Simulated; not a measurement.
Start from AlN in the zinc blende structure (space group F-43m, No. 216; a = 4.342 Å). Axes: x, y, z lie along the cube axes.

Structures relaxed with LDA, no spin-orbit coupling.

Base:

Simulated powder pattern, Cu Kα1, λ = 1.54056 Å (kinematic, ideal powder, no thermal factors, no anomalous dispersion; the 8 strongest lines at most, above 2 %, up to 2θ = 90°):

```tsv
2θ (°)	I/Imax (%)	hkl
35.79	100	(111)
41.56	11	(200)
60.23	49	(220)
72.08	33	(311)
75.83	3.5	(222)
```

Now apply this change: biaxial strain −1.67 %, plane normal [111], relaxed out of plane (Cartesian); in-plane vectors clamped, the third vector and the atoms free.

Problem. Predict the new powder pattern.

Solution. 
Simulated powder pattern, Cu Kα1, λ = 1.54056 Å (kinematic, ideal powder, no thermal factors, no anomalous dispersion; the 8 strongest lines at most, above 2 %, up to 2θ = 90°):

```json
[
 {"2θ (°)": "35.56", "I/Imax (%)": "34", "hkl": "(111)"},
 {"2θ (°)": "36.32", "I/Imax (%)": "100", "hkl": "(1 -1 1)"},
 {"2θ (°)": "41.97", "I/Imax (%)": "15", "hkl": "(200)"},
 {"2θ (°)": "60.33", "I/Imax (%)": "34", "hkl": "(202)"},
 {"2θ (°)": "61.36", "I/Imax (%)": "32", "hkl": "(2 -2 0)"},
 {"2θ (°)": "72.03", "I/Imax (%)": "12", "hkl": "(311)"},
 {"2θ (°)": "72.97", "I/Imax (%)": "21", "hkl": "(3 -1 1)"},
 {"2θ (°)": "73.44", "I/Imax (%)": "11", "hkl": "(3 -1 -1)"}
]
```

The indices refer to the base's conventional cell; one index is shown for lines that coincide. The space group is now R3m (No. 160).

Whether these cells are dynamically stable was not tested. This is not the structure that AlN has at room temperature and ambient pressure.
